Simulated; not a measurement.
Adsorption energy and surface dipole of H on the 1x1 (110) surface of bcc W, one in a 2x2 cell, started at the site 'bridge W-W (span 2.8 Å)', worked from the runs' numbers; total energies count from the potentials' own zero.

The numbers are results of r2SCAN, at the PBE geometry (plane waves to 500 eV, PAW), not measurements.

Slab: 17 atoms, 6.6 Å thick at the start under the adsorbate (thin: gaps and levels are the slab's own); k 6x6x1, smearing 0.1 eV, dipole-corrected; single point; on the structure that PBE left under its start's symmetry; no spin, no spin-orbit, no U, no dispersion correction. At the end it is bonded to 2 W. In PBE this state lies 0.09 eV over the lowest of the starts that converged ('hollow W-W-W').

```
quantity                                                             value
----------------------------------------------------------  --------------
slab with the adsorbate                                     -166360.724 eV
clean slab, same cell and mesh                              -166344.006 eV
reference, ½ H2(g)                                              -15.945 eV
area of the cell                                                  28.68 Å²
change of the step from the bottom to the top vacuum level       -0.044 eV
```

Q: What is the adsorption energy against this reference?

A: E(slab + adsorbate) − E(slab) − E(reference) = -0.77 eV, so in this state the adsorbate is more stable than in the reference, at a coverage of 3.49 a nm².
